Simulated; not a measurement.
WS2: isotropic strain +1.80 %

Consider WS2 (space group P6_3/mmc, No. 194; a = 3.1541 Å, c = 12.1408 Å; layered, stacked along the Cartesian z axis).

One thing is altered: every lattice vector is stretched by 1.80 %; the atoms relax in the strained cell.

Calculations: PBE-D3(BJ), no SOC. Settings: 12×12×3 k-points, 0.05 eV Fermi–Dirac smearing.

| quantity | base | changed | shift |
|---|---|---|---|
| volume per atom | 17.43 Å³ | 18.39 Å³ | +0.96 Å³ |
| energy relative to the base (free energy F) | 0 meV/atom | +12 meV/atom | +12 meV/atom |
| pressure (mean of the normal stresses, compression positive) | 0.00 GPa | -3.83 GPa | -3.824 GPa |
| band gap (an upper bound: an edge found on the path is not a true extremum; the changed cell) | 0.88 eV | 0.97 eV | +0.084 eV |
| largest internal atomic displacement | – | 0.045 Å | – |

With W present, leaving out spin-orbit coupling can change the band edges. Stability against distortions was not tested.
